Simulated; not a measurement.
A self-consistent single point of LuTlSe2 (R3m, 4 atoms in the cell) with the unnamed code.

Computed with LDA (PW92), default PAW files made with PBE (plane waves; the unnamed code).

The change in words: lattice scaled by 0.98; kpoints.mp_grid.grid: 7 7 7 → 18 18 18. Reference geometry:
```
LuTlSe2
1.0
    2.04566     1.18107     7.76154
   -2.04566     1.18107     7.76154
    0.00000    -2.36213     7.76154
Lu Tl Se
1 1 2
Cartesian
  0.00000   0.00000   0.04999
  0.00000   0.00000  11.64231
  0.00000   0.00000  17.07081
  0.00000   0.00000   6.21380
```

Reference input (self-consistent single point, DFT, LDA (PW92), plane waves, default PAW files made with PBE): basis.ecutwfc = 420 eV; kpoints.mp_grid.grid = 7 7 7; hamiltonian.xc = lda; hamiltonian.pseudopotentials = {kind: paw} (the program's default PAW files); scf.occupations.method = fixed. This run's input differs from it in these lines:

Unnamed-code input:
```diff
@@ -3,5 +3,5 @@
   lattice:
-    - [2.045664, 1.181065, 7.761538]
-    - [-2.045664, 1.181065, 7.761538]
-    - [0.000000, -2.362129, 7.761538]
+    - [2.004751, 1.157444, 7.606307]
+    - [-2.004751, 1.157444, 7.606307]
+    - [0.000000, -2.314886, 7.606307]
   atoms:
@@ -14,3 +14,3 @@
 kpoints:
-  mp_grid: { grid: [7, 7, 7] }
+  mp_grid: { grid: [18, 18, 18] }
 hamiltonian:
```

Output, abridged:

```
SCF iter   1: F=—  HF=-36411.284404 eV  |F-HF|=—  |Δ(HF+E_count)|=         —  Δρ=4.49e-3  dr2=1.61e-2  ethr=1.77e-3  ⟨swp⟩=5.0  Hψ=88015  notcnv=0  defer=2558
all-band conjugate gradients solve this SCF's bands
preconditioner: auto → Resta (q_TF=auto, 2.546 Å⁻¹)
SCF iter   2: F=—  HF=-36411.278593 eV  |F-HF|=—  |Δ(HF+E_count)|=   5.81e-3  Δρ=2.51e-3  dr2=4.62e-3  ethr=2.29e-5  ⟨swp⟩=3.0  Hψ=51564  notcnv=0  defer=2892
   [... lines left out ...]
SCF iter   5: F=—  HF=-36411.277386 eV  |F-HF|=—  |Δ(HF+E_count)|=   4.61e-5  Δρ=8.28e-5  dr2=9.55e-6  ethr=2.83e-7  ⟨swp⟩=2.0  Hψ=42503  notcnv=0  defer=2529
SCF iter   6: F=—  HF=-36411.277385 eV  |F-HF|=—  |Δ(HF+E_count)|=   7.19e-7  Δρ=3.57e-5  dr2=1.64e-6  ethr=1.36e-8  ⟨swp⟩=2.8  Hψ=44676  notcnv=0  defer=1165
SCF iter   7: F=—  HF=-36411.277385 eV  |F-HF|=—  |Δ(HF+E_count)|=   1.68e-7  Δρ=1.35e-5  dr2=3.12e-7  ethr=2.34e-9  ⟨swp⟩=3.0  Hψ=45502  notcnv=0  defer=1157
SCF iter   8: F=-36411.277385 eV  HF=-36411.277385 eV  |F-HF|=6.27e-9  |Δ(HF+E_count)|=   1.32e-8  Δρ=4.70e-6  dr2=3.08e-8  ethr=1.43e-10  ⟨swp⟩=13.6  Hψ=171615  notcnv=0
SCF 1 converged in 8 iterations: F = -36411.277385 eV  dr2 = 3.08e-8
Free energy (F): -36411.277385 eV
Internal energy: -36411.277385 eV  (E = F + TS)
E sigma→0 (E₀):  -36411.277385 eV
Fermi energy:    10.283940 eV
--- Forces (eV/Å), atoms counted from 1 ---
  atom   1  Lu     0.00000000    -0.00000002    -0.49657247
  atom   2  Tl     0.00000000     0.00000001     0.13230062
  atom   3  Se     0.00000000     0.00000002     0.42731743
  atom   4  Se    -0.00000000    -0.00000000    -0.06304078
--- Stress (GPa, compression-positive) ---
       -0.856010       0.000000       0.000000
        0.000000      -0.856010      -0.000000
        0.000000      -0.000000      -0.960684
  P = ⅓ Tr σ = -0.8909 GPa (-8.909 kbar)
  The stress holds the Pulay correction. Without it, at fixed plane waves, as pw.x and ABINIT print it: P = -0.9255 GPa
```

The run converged in 8 iterations. Against the reference run the free energy falls by 25.8 meV/atom, the pressure goes from -3.87 to -0.89 GPa, the largest force goes from 0.444 to 0.497 eV/Å and the gap on the mesh goes from 0.999 to 0.722 eV. The gap's change isn't that of compression alone: the even 18×18×18 mesh holds zone-boundary points that the odd 7×7×7 mesh misses, so the two meshes can catch different band edges.

The starting cell comes from a database of computed structures (which also holds hypothetical and non-ambient phases and stackings), without a prior relaxation at this level. Its lattice was rescaled by up to half a per cent. One atom was moved a little off its site on purpose. For this run, on top of that: lattice scaled by 0.98. Spin-orbit coupling is off. The unnamed code's pressure includes its estimate of the finite-basis (Pulay) stress.

Cost on one core of a shared machine: roughly 4 min.
